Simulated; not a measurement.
Starting structure for a constructed model of the (0001) surface of hcp Ru, p(2x2) layer of Bi, one a cell, on the site that continues the host's stacking (bottom of the slab: a bare face, its two planes held).

```
CELL_PARAMETERS angstrom
      5.44280     0.00000     0.00000
     -2.72140     4.71360     0.00000
      0.00000     0.00000    29.50000
ATOMIC_POSITIONS crystal
  Ru 0.33333 0.16667 0.27359
  Ru 0.33333 0.66667 0.27359
  Ru 0.83333 0.16667 0.27359
  Ru 0.83333 0.66667 0.27359
  Ru 0.16667 0.33333 0.34635
  Ru 0.16667 0.83333 0.34635
  Ru 0.66667 0.33333 0.34635
  Ru 0.66667 0.83333 0.34635
  Ru 0.33333 0.16667 0.41911
  Ru 0.33333 0.66667 0.41911
  Ru 0.83333 0.16667 0.41911
  Ru 0.83333 0.66667 0.41911
  Ru 0.16667 0.33333 0.49188
  Ru 0.16667 0.83333 0.49188
  Ru 0.66667 0.33333 0.49188
  Ru 0.66667 0.83333 0.49188
  Ru 0.33333 0.16667 0.56464
  Ru 0.33333 0.66667 0.56464
  Ru 0.83333 0.16667 0.56464
  Ru 0.83333 0.66667 0.56464
  Ru 0.16667 0.33333 0.63740
  Ru 0.16667 0.83333 0.63740
  Ru 0.66667 0.33333 0.63740
  Ru 0.66667 0.83333 0.63740
  Bi 0.33333 0.16667 0.72641
```

Calculation: PBE (plane waves to 420 eV, PAW).

Set-up: 25 atoms, 13.4 Å thick at the start with caps and adatoms (thin: gaps and levels are the slab's own); mesh 8x8x1; 0.1 eV smearing; dipole correction on; 8 atoms held, the rest relaxed; start symmetry kept, larger cells not searched; no spin, no spin-orbit, no U. Held atoms (counted from 1): 1, 2, 3, 4, 5, 6, 7, 8.

Problem. Which atoms move most when this structure relaxes, how far, and what energy is gained?

Solution. the energy falls by 0.73 eV. It is one candidate, not shown to be the stable structure of the face. Moves over a fifth of the largest (Å, atoms counted from 1):

| atom | Δx | Δy | Δz |
|---|---|---|---|
| Bi25 | 0.00 | 0.00 | -0.45 |

Path of the relaxation:

| step | E − E_final (eV) | largest force component (eV/Å) |
|---|---|---|
| 1 | 0.728 | 2.605 |
| 2 | 0.203 | 1.608 |
| 3 | 0.037 | 0.364 |
| 4 | 0.013 | 0.196 |
| 5 | 0.003 | 0.118 |
| 6 | 0.002 | 0.089 |
| 7 | 0.000 | 0.030 |
| 8 | 0.000 | 0.002 |
